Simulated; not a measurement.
# Response to strain in MgTe

The reference is MgTe in the wurtzite structure (space group P6_3mc, No. 186; a = 4.509 Å, c = 7.338 Å). Axes: x lies along a and z along c of the hexagonal cell.

Strains are applied to the cell and any free atomic positions relax; under biaxial strain the out-of-plane vector relaxes too.

Method: LDA (plane waves to 420 eV, PAW, spin-orbit coupling left out).

Notes on the quantities. pressure: mean of the normal stresses, compression positive.

```csv
variant,out-of-plane strain,shortest interatomic distance,pressure
base,–,2.757 Å,0.00 GPa
"biaxial strain +0.60 %, plane normal [001], relaxed out of plane",-0.55 %,2.764 Å,(withheld)
"biaxial strain +1.20 %, plane normal [001], relaxed out of plane",-1.11 %,2.767 Å,-0.49 GPa
"biaxial strain +1.80 %, plane normal [001], relaxed out of plane",-1.68 %,2.769 Å,-0.72 GPa
"biaxial strain +2.40 %, plane normal [001], relaxed out of plane",-2.26 %,(withheld),-0.94 GPa
"biaxial strain +3.00 %, plane normal [001], relaxed out of plane",(withheld),2.773 Å,-1.16 GPa
```

Problem. Complete the table.

Solution. 
- biaxial strain +0.60 %, plane normal [001], relaxed out of plane, pressure: -0.25 GPa
- biaxial strain +2.40 %, plane normal [001], relaxed out of plane, shortest interatomic distance: 2.771 Å
- biaxial strain +3.00 %, plane normal [001], relaxed out of plane, out-of-plane strain: -2.84 %

Whether these cells are dynamically stable was not tested.

The program is a first-principles code.
